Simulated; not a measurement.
The structure below was relaxed with PBEsol-D3(BJ), PAW, 420 eV (no spin-orbit coupling).

```
CELL_PARAMETERS angstrom
      1.79811     1.03814     7.07115
     -1.79811     1.03814     7.07115
      0.00000    -2.07628     7.07115
ATOMIC_POSITIONS crystal
  Te 0.58399 0.58399 0.58399
  Ti 0.00000 0.00000 0.00000
  Te 0.41601 0.41601 0.41601
```

Problem. Find the space group and the Wyckoff positions.

Solution. Space group R-3m, hexagonal axes (No. 166); a = b = 3.596 Å, c = 21.213 Å, α = β = 90.00°, γ = 120.00°

| atom | site | symmetry | x | y | z |
|---|---|---|---|---|---|
| Te | 6c | 3m | 0.0000 | 0.0000 | 0.4160 |
| Ti | 3a | -3m | 0.0000 | 0.0000 | 0.0000 |

Stability against distortions was not tested. All final runs are without spin polarisation. The cell was made from TiTe2 in the CdI2 type structure (space group P-3m1, No. 164; layered, stacked along the Cartesian z axis) by this change: the layers are restacked (one layer a cell, next layer shifted by a/√3 the other way, start R-3m; a/√3 is a third of the long diagonal of a hexagonal layer's cell, and shifts in brackets are in units of the in-plane vectors) and relaxed.
